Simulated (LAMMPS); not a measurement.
Size series of Si (diamond structure), shape sphere, heated in steps, with the whole ramp lasting under a nanosecond. So fast a ramp can superheat the particles: the melting temperatures below are those seen on heating, not equilibrium values.

Computed with classical MD, pair style tersoff, file SiC_1994.tersoff (LAMMPS). Tersoff's potential is known to melt bulk silicon far above the measured melting point, so the temperatures are the model's, not those of real silicon particles.

| atoms | melting temperature | energy above bulk | surface mobile from |
|---|---|---|---|
| 175 | about 2000 K (steps of 51 K) | 0.672 eV/atom | 1974 K |
| 705 | about 2400 K (steps of 51 K) | 0.430 eV/atom | 2227 K |
| 1683 | about 2510 K (steps of 51 K) | 0.351 eV/atom | 2277 K |
